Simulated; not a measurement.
## PBE-D3(BJ) against r2SCAN+rVV10: PbI2, tensor shear ε_xz = −1.19 %

Consider PbI$_{2}$ in the CdI2 type structure (space group P-3m1, No. 164; a = 4.5593 Å, c = 6.9727 Å). Axes: x lies along a and z along c of the hexagonal cell.

(Cell as relaxed with PBE-D3(BJ).)

Levels (PAW, earlier PAW set): PBE-D3(BJ) (420 eV, without spin-orbit coupling); r2SCAN+rVV10 (500 eV, scalar-relativistic without spin-orbit coupling).

Each level relaxes its own structure.

```tsv
base	PBE-D3(BJ)	r2SCAN+rVV10
volume per atom	41.84 Å³	42.36 Å³
lattice parameter a	4.559 Å	4.560 Å
band gap	2.19 eV	2.59 eV
```

Modification: a pure shear with ε_xz = ε_zx = -0.0119; the atoms relax in the strained cell.

```tsv
quantity	PBE-D3(BJ)	r2SCAN+rVV10
band gap	2.18 eV	2.58 eV
stress (xx, yy, zz, yz, xz, xy; compression positive)	(0.03, 0.02, 0.04, -0.02, 0.17, -0.09) GPa	(0.03, 0.02, 0.04, -0.02, 0.15, -0.08) GPa
shift of the gap caused by the change	0.00 eV	0.00 eV
electron mass	1.0 mₑ along k, 0.23 mₑ across (at A)	1.3 mₑ along k, 0.24 mₑ across (at A)
```

PBE-D3(BJ)'s band gap lies 0.40 eV below r2SCAN+rVV10's; the two agree on the shift of the gap caused by the change. Neither level is exact; r2SCAN+rVV10 is the comparison here, not a measurement.

With I and Pb present, leaving out spin-orbit coupling can change the band edges. Masses are band curvatures over ±0.01 Å⁻¹ around the edge. Along k means along the line from Γ to the band edge. No phonon test of stability was made.
